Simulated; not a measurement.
## WSi2, element substitutions

Take WSi2 (space group I4/mmm, No. 139; a = 3.2115 Å, c = 7.8041 Å) as the base.

Each row replaces one element on all its sites; cell and atoms are relaxed.

Calculations: r2SCAN (PAW, spin-orbit coupling left out).

| variant | density | shortest interatomic distance | c/a ratio |
|---|---|---|---|
| base | 9.90 g/cm³ | 2.577 Å | 2.430 |
| Si → Co | 13.52 g/cm³ | 2.501 Å | 2.629 |
| Si → Ge | 12.10 g/cm³ | 2.655 Å | 2.462 |
| Si → C | 12.52 g/cm³ | 1.432 Å | 1.974 |
| Si → Os | 20.75 g/cm³ | 2.655 Å | 2.761 |

The magnetic state is the one reached from the starting moments; the real material's order can differ, and small cells can't hold many antiferromagnetic ones. Whether these cells are dynamically stable was not tested. As relaxed here, Co2W, WC2 and Os2W are hypothetical phases, not in the database extracts checked. Spin-polarised in the final run: Co2W; the other runs are not. WC2 changed shape or symmetry markedly on relaxing and may have left the parent's structure type.
